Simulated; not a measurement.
# FeS2: pressure series

Consider FeS2 (space group Pnnm, No. 58; a = 4.4309 Å, b = 5.4005 Å, c = 3.3793 Å; non-magnetic).

Cell and atoms are relaxed at each pressure.

The values are results of r2SCAN (plane waves to 500 eV, PAW, no spin-orbit coupling), not measurements.

| pressure (GPa) | volume per atom (Å³/atom) |
|---|---|
| -1 | 13.566 |
| 0 | 13.477 |
| 0.3 | 13.451 |
| 0.7 | 13.417 |
| 1.5 | 13.350 |
| 3 | 13.230 |
| 5 | 13.078 |
| 7.5 | ? |
| 10 | 12.736 |

Task: Fit the third-order Birch–Murnaghan form P(V) = (3B₀/2)[(V₀/V)^(7/3) − (V₀/V)^(5/3)]·[1 + (3/4)(B₀′ − 4)((V₀/V)^(2/3) − 1)] (squares taken in P) to the rows shown and predict the withheld row.

Result: Least squares on the printed values gives V₀ = 13.477 Å³/atom, B₀ = 155 GPa, B₀′ = 4.6; this predicts 12.901 Å³/atom, and the run gives 12.901 Å³/atom, in agreement.

Load acts through the strain it causes; cell and atoms are relaxed under it. Whether these cells are dynamically stable was not tested. Competing high-pressure phases were not computed. Starting moments died away, wholly or in part, for the base; another magnetic solution may exist. All final runs are without spin polarisation.

The program is a first-principles code.
